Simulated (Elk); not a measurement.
Input and output of a self-consistent single point for Tl (P-3m1, 2 atoms in the cell) (Elk).

Level of theory: Elk with PBE, all-electron FP-LAPW, Elk's shipped species files, APW+lo basis with extra local orbitals.

```
CELL_PARAMETERS angstrom
      1.72481    -2.98746     0.00000
      1.72481     2.98746     0.00000
      0.00000     0.00000     5.50344
ATOMIC_POSITIONS crystal
  Tl 0.33333 0.66667 0.25909
  Tl 0.66667 0.33333 0.75000
```

Reference input (self-consistent single point, DFT, PBE, all-electron FP-LAPW, Elk's shipped species files, APW+lo basis with extra local orbitals): xctype = 20; rgkmax = 7.5; stype = 3; swidth = 0.00367493 Ha; ngridk = 4 4 2; tforce = true; gmaxvr = 18 1/bohr; lmaxapw = 10; lmaxo = 8; nxlo = 2; lorbcnd = true; lradstp = 2. This run's input differs from it in these lines:

```diff
@@ -13,3 +13,3 @@
 gmaxvr
-  18.0
+  3.8
```

Output (repeated stretches shortened):

```
│ Self-consistent loop started │
│ Loop number : 1 │
 total energy                :     -40580.4730043
│ Loop number : 2 │
 total energy                :     -40580.6899379
RMS change in Kohn-Sham potential (target) :   0.1451127128     (  0.1000000000E-05)
Absolute change in total energy (target)   :   0.2169336583     (  0.1000000000E-03)
│ Loop number : 3 │
 total energy                :     -40580.7689988
RMS change in Kohn-Sham potential (target) :   0.1353381037     (  0.1000000000E-05)
Absolute change in total energy (target)   :   0.1332942860     (  0.1000000000E-03)
│ Loop number : 4 │
   [... lines left out ...]
Absolute change in total energy (target)   :    3743.393552     (  0.1000000000E-03)
│ Loop number : 198 │
 total energy                :     -41017.3605784
RMS change in Kohn-Sham potential (target) :    1.929139726     (  0.1000000000E-05)
Absolute change in total energy (target)   :    868.3307184     (  0.1000000000E-03)
│ Loop number : 199 │
 total energy                :     -41004.4560060
RMS change in Kohn-Sham potential (target) :    1.433631147     (  0.1000000000E-05)
Absolute change in total energy (target)   :    204.1781072     (  0.1000000000E-03)
│ Loop number : 200 │
Reached self-consistent loops maximum

Energies :
 Fermi                       :      5.79155589557
 total energy                :     -40902.2206059

Density of states at Fermi energy :    343.4855012
 (states/Hartree/unit cell)

Estimated indirect band gap :   0.4432320711E-01
 from k-point      3 to k-point      3
Estimated direct band gap   :   0.4432320711E-01
 at k-point      3

   [... lines left out ...]
   atom    2                 :    79.21705950     (  0.1255697625E-01)
 total in muffin-tins        :    158.4341190
 total calculated charge     :    161.9784931
 total charge                :    162.0000000
 error                       :   0.2150686441E-01

│ Self-consistent loop stopped │

Forces :
 species :    1 (Tl)
  atom :    1
   Hellmann-Feynman          :     0.00000000   -0.00000000   -0.50697518
   IBS                       :    -0.00000000    0.00000000   -5.52482076
   total force               :    -0.00000000    0.00000000   -6.03179594
   total magnitude           :     6.03179594
  atom :    2
   Hellmann-Feynman          :     0.00000000    0.00000000    0.50697518
   IBS                       :    -0.00000000   -0.00000000    5.52482076
   total force               :     0.00000000    0.00000000    6.03179594
   total magnitude           :     6.03179594
```

The run ended unconverged after 200 iterations, so its final energy, gap and forces have no physical meaning. Elk raised the gmaxvr of 3.8 1/bohr to 5.36 1/bohr, twice the largest |G+k| of the APW functions, and this is still too low here: with 18 1/bohr the same cell converges in 16 iterations.

The starting cell has typed, rounded lattice constants, without a prior relaxation at this level. Its lattice was rescaled by up to half a per cent. One atom was moved a little off its site on purpose. Spin-orbit coupling is off. Values depend on the basis (sphere radii, cutoffs, local orbitals), which need not be converged.

Cost on one core of a shared machine: roughly 90 s.
